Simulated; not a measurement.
## What Cd → Ni does to CdO

Base system: CdO in the rock salt structure (space group Fm-3m, No. 225; a = 4.708 Å).

Now apply this change: full substitution Cd → Ni; the structure is relaxed again.

Level of theory: r2SCAN, PAW, cutoff 500 eV, no spin-orbit coupling, earlier PAW set. Γ-centred 13×13×13 mesh, Fermi–Dirac width 0.05 eV, for the changed cell.

| quantity | base | changed | shift |
|---|---|---|---|
| volume per atom | 13.05 Å³ | 9.20 Å³ | -3.85 Å³ |
| density | 8.17 g/cm³ | 6.74 g/cm³ | -1.43 g/cm³ |
| lattice parameter a | 4.708 Å | 4.191 Å | -0.5177 Å |
| space group | Fm-3m (No. 225) | Fm-3m (No. 225) | – |
| shortest interatomic distance | 2.354 Å | 2.095 Å | -0.259 Å |
| band gap (uncertain: the Fermi level lies in a band; the base alone) | 0.08 eV | 0.85 eV | +0.77 eV |
| magnetic state | not spin-polarised | ferromagnetic | – |
| largest site moment | 0.00 μB | 1.67 μB | +1.67 μB |

Final structure:

```xyz
2
Lattice="0.0000 2.0953 2.0953 2.0953 0.0000 2.0953 2.0953 2.0953 0.0000" Properties=species:S:1:pos:R:3 pbc="T T T"
O      0.0000     0.0000     0.0000
Ni     2.0953     2.0953     2.0953
```

Cost of the whole job for the changed cell (relaxation, final SCF and bands): very roughly 90 core-seconds.

Stability against distortions was not tested. No Hubbard U is applied and the magnetic state is the run's own (NiO ferromagnetic); other magnetic orders, which need larger cells, were not tried and can change the gap. A gap here joins edges of opposite spin (a spin-flip gap). In its common phase, real NiO is an antiferromagnetic insulator at low temperature. The zero or small gap of CdO can change with the level of theory.
